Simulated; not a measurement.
Functionals compared on SiH3 on the 1x1 (100) surface of rock-salt TiC (cut with top plane C + Ti), one in a 2x2 cell, started at the site 'bridge C-Ti (span 2.2 Å)', in the program (plane waves, PAW). The structure was relaxed with PBE; the other rows are single points on it, each with its references at the same level. Cutoff 420 eV (500 eV for r2SCAN).

Host crystal: rock-salt TiC, a metal or without a clear band gap (PBE).

Model: 36-atom slab, 6.6 Å thick at the start under the adsorbate (thin: gaps and levels are the slab's own), 5x5x1 mesh, Fermi-Dirac 0.1 eV, dipole correction, 16 atoms held, the rest relaxed; no symmetry held; no spin, no spin-orbit, no U, no dispersion correction. At the end it is bonded to C + 2 Ti. In PBE it is, or lies within 0.03 eV of, the lowest of the starts that converged. These notes are the PBE run's. Adsorption energies are against SiH4(g) − ½ H2(g). A negative adsorption energy means that the adsorbate is more stable on the surface than in its reference.

| functional | adsorption energy (eV) | work function of the top face (eV) | change of the work function (eV) | rough cost of the single point |
|---|---|---|---|---|
| PBE | -1.12 | 3.93 | -0.52 | – |
| RPBE | ? | ? | ? | around 3 core-minutes (rough) |
| r2SCAN | -1.32 | 3.93 | -0.58 | roughly 7 core-minutes |

Problem. Fill in the missing entries.

Solution. 
- RPBE, adsorption energy (eV): -0.76
- RPBE, work function of the top face (eV): 3.83
- RPBE, change of the work function (eV): -0.46

The program is an electronic-structure code.
